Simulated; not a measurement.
A structure of MoTe2 on HfS2 (HfS2 octahedral (1T); MoTe2 trigonal-prismatic (1H); facing Te atop S, which symmetry holds and which is mostly a maximum against sliding; layers strained to one cell) off equilibrium:

```yaml
crystal:
  lattice:
    - [3.61773, 0.00000, 0.00000]
    - [-1.80887, 3.13305, 0.00000]
    - [0.00000, 0.00000, 27.62000]
  atoms:
    - { symbol: S, position: [0.66667, 0.33333, 0.32585] }
    - { symbol: Hf, position: [0.00000, 0.00000, 0.37835] }
    - { symbol: S, position: [0.33333, 0.66667, 0.43085] }
    - { symbol: Te, position: [0.33333, 0.66667, 0.54308] }
    - { symbol: Mo, position: [0.66667, 0.33333, 0.60862] }
    - { symbol: Te, position: [0.33333, 0.66667, 0.67415] }
```

All values below come from PBE (plane waves to 420 eV, PAW). No spin–orbit coupling; the runs are not spin-polarised. Its k-point mesh 9×9×1, Fermi–Dirac width 0.01 eV. A dipole correction is on.

Task: What forces act on the atoms (eV/Å, in the order given)?

Result: 
```csv
atom,Fx,Fy,Fz
S1,0.000,0.000,-0.137
Hf2,0.000,0.000,-0.178
S3,0.000,0.000,-0.493
Te4,0.000,0.000,1.022
Mo5,0.000,0.000,0.095
Te6,0.000,0.000,-0.309
```
